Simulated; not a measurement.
## Mg2FeH6: pressure series

Take Mg2FeH6 (space group Fm-3m, No. 225; non-magnetic) as the base.

```yaml
crystal:
  lattice:
    - [0.00000, 3.17202, 3.17202]
    - [3.17202, 0.00000, 3.17202]
    - [3.17202, 3.17202, 0.00000]
  atoms:
    - { symbol: Mg, position: [0.25000, 0.25000, 0.25000] }
    - { symbol: Mg, position: [0.75000, 0.75000, 0.75000] }
    - { symbol: Fe, position: [0.00000, 0.00000, 0.00000] }
    - { symbol: H, position: [0.75561, 0.24439, 0.75561] }
    - { symbol: H, position: [0.24439, 0.75561, 0.24439] }
    - { symbol: H, position: [0.75561, 0.24439, 0.24439] }
    - { symbol: H, position: [0.24439, 0.75561, 0.75561] }
    - { symbol: H, position: [0.75561, 0.75561, 0.24439] }
    - { symbol: H, position: [0.24439, 0.24439, 0.75561] }
```

Cell and atoms are relaxed at each pressure.

Computed with PBEsol, spin-orbit coupling left out.

```csv
change,band gap,volume per atom
base,1.80 eV,7.09 Å³
pressure −2 GPa,1.78 eV,7.27 Å³
pressure −1 GPa,1.79 eV,…
pressure 0.3 GPa,1.80 eV,7.07 Å³
pressure 0.7 GPa,1.80 eV,7.03 Å³
pressure 1.5 GPa,…,6.97 Å³
pressure 3 GPa,1.82 eV,6.86 Å³
pressure 5 GPa,1.84 eV,6.72 Å³
pressure 7.5 GPa,1.85 eV,6.56 Å³
pressure 10 GPa,1.87 eV,6.42 Å³
```

What belongs in the blanks?


- pressure −1 GPa, volume per atom: 7.18 Å³
- pressure 1.5 GPa, band gap: 1.81 eV

Load acts through the strain it causes; cell and atoms are relaxed under it. Whether these cells are dynamically stable was not tested. Competing high-pressure phases were not computed. Seeded moments were not kept for the base. All final runs are without spin polarisation.
